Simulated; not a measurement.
Ni under a change: Hg on a Ni site, symmetric start

The parent structure is an 8-atom supercell of Ni in the fcc (Cu type) structure (space group Fm-3m, No. 225; a = 3.4632 Å; ferromagnetic) at its relaxed geometry.

Now apply this change: one Ni atom is replaced by Hg, atoms relaxed at fixed cell.

Calculations: Kohn–Sham DFT with the PBEsol functional, run with PAW and 420 eV plane waves, no SOC, earlier PAW set. k-mesh 9×9×9 (Γ-centred); smearing 0.05 eV (Fermi–Dirac).

| quantity | base | changed | shift |
|---|---|---|---|
| pressure | 0.0 GPa | 27.5 GPa | +27.5 GPa |
| mean distance from the defect site to its nearest host atoms | 2.45 Å | 2.45 Å | 0.00 Å |

Final structure:

```yaml
crystal:
  lattice:
    - [0.00000, 3.46316, 3.46316]
    - [3.46316, 0.00000, 3.46316]
    - [3.46316, 3.46316, 0.00000]
  atoms:
    - { symbol: Hg, position: [0.00000, 0.00000, 0.00000] }
    - { symbol: Ni, position: [0.00000, 0.00000, 0.50000] }
    - { symbol: Ni, position: [0.00000, 0.50000, 0.00000] }
    - { symbol: Ni, position: [0.00000, 0.50000, 0.50000] }
    - { symbol: Ni, position: [0.50000, 0.00000, 0.00000] }
    - { symbol: Ni, position: [0.50000, 0.00000, 0.50000] }
    - { symbol: Ni, position: [0.50000, 0.50000, 0.00000] }
    - { symbol: Ni, position: [0.50000, 0.50000, 0.50000] }
```

The magnetic state is the one reached from the starting moments; the real material's order can differ, and small cells can't hold many antiferromagnetic ones. The cell is small, so the values are those of an ordered compound at a high defect concentration; dilute-limit values will differ. The defect started on the symmetric site and kept its symmetry, so it may sit on a saddle. In this small fixed cell symmetry holds every atom in place, so the unchanged distance is imposed and doesn't show that Hg fits the site; the misfit shows up as pressure. The defect cell is spin-polarised and ends with 3.0 μB.
